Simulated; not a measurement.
Related cells compared by their band gap.

Cell A: KC2 (I4/mmm), 6 atoms in the cell; this is a structure built by hand that this text hasn't matched to a measured one, k-point mesh 8×8×8 on the run's own vectors.
```
KC2
1.0
    5.61628     0.00000     0.00000
    0.00000     5.61628     0.00000
   -2.80814    -2.80814     5.60617
C K
4 2
Direct
  0.82673   0.82673   0.65346
  0.93864   0.93864   0.87728
  0.06136   0.06136   0.12272
  0.17327   0.17327   0.34654
  0.75000   0.25000   0.50000
  0.25000   0.75000   0.50000
```

Cell B: KC3 (I4/mmm), 8 atoms in the cell; this is a structure built by hand that this text hasn't matched to a measured one, k-point mesh 8×8×8 on the run's own vectors.
```
CELL_PARAMETERS angstrom
      5.74024     0.00000     0.00000
      0.00000     5.74024     0.00000
     -2.87012    -2.87012     7.83885
ATOMIC_POSITIONS crystal
  C  0.79386 0.79386 0.58772
  C  0.87408 0.87408 0.74815
  C  0.96058 0.96058 0.92117
  C  0.03942 0.03942 0.07883
  C  0.12592 0.12592 0.25185
  C  0.20614 0.20614 0.41228
  K  0.75000 0.25000 0.50000
  K  0.25000 0.75000 0.50000
```

Computed with an electronic-structure code (plane waves, PAW), the program's default PAW set, cutoff 420 eV, 500 eV for r2SCAN. The structures are at rest with PBE; other levels are single points on them. HSE06 runs on coarser k-point meshes, its gaps mended by the PBE difference between the two meshes. Neutral cells; Fermi-Dirac smearing of at most 0.05 eV in the solids, energies taken to zero width. The lattices are those relaxed with PBE, so at other levels the solids can be strained, which adds to the spread. Cells are local rest points, mostly with their start's symmetry. A dispersion term ran beside these levels; it doesn't touch the electrons. Gaps are highest filled to lowest empty Kohn-Sham level on the run's k-point mesh, states of defects and surfaces included; edges off the mesh make the true gap smaller, and under 0.08 eV counts as none.

What does r2SCAN give for the band gap of each cell (eV)?


```csv
system,r2SCAN
A,3.89 (indirect)
B,3.08 (indirect)
```

With r2SCAN the value of A exceeds that of B by 0.81 eV.

And at the other levels?


```tsv
system	PBE	HSE06
A	3.56 (indirect)	4.60
B	2.83 (indirect)	3.76
```

With PBE the value of A exceeds that of B by 0.73 eV. With HSE06 the value of A exceeds that of B by 0.84 eV.

The program is a first-principles code.
